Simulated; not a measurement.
Migration of interstitial Na, charge +1, in different hosts. Computed with PBE, PAW (plane waves to 420 eV).

Each figure is the lowest single hop between equivalent sites among the routes that converged and passed our checks, counted from the lowest site run. It need not be the barrier to long-range diffusion, and untried routes may lie lower. Climbing-image NEB, static nuclei, fixed cells, no finite-size correction; on the finer meshes named, energies are single points at the band's geometries. Saddle orders were checked for a part of the study's bands only and are not shown. Charge states are imposed.

| Host | Route | Hop (Å) | Neighbours at the saddle | Barrier (eV) | Cell |
|---|---|---|---|---|---|
| beta Ga2O3 | Na moves farthest | 1.77 | 2 Ga at 2.53; 2 O at 2.01, 2 O at 2.49, 2 O at 2.60 Å | ? | 120 sites, 2×2×2 shifted |
| theta Al2O3 | Na moves farthest | 1.69 | 2 Al at 2.43; 2 O at 1.95, 2 O at 2.38, O at 2.51, O at 2.52 Å | 0.35 | 120 sites, 2×2×2 shifted |
| rock-salt MgO | Na moves farthest | 2.11 | Mg at 2.06, Mg at 2.07; 2 O at 1.89, O at 2.46 Å | 0.59 | 64 sites, 2×2×2 shifted |
| alpha cristobalite | Na moves farthest | 3.11 | 2 O at 2.31, O at 2.35, O at 2.39, O at 2.79; Si at 2.92, Si at 2.95, Si at 2.99 Å | 0.43 | 96 sites, 2×2×2 shifted |
| 2H silicon carbide | Na moves farthest | 2.53 | 3 C at 1.95; 3 Si at 2.08 Å | 3.59 | 72 sites, 2×2×2 shifted along c |

Problem. Complete the blanks.

Solution. 
- beta Ga2O3, Barrier (eV): 0.28
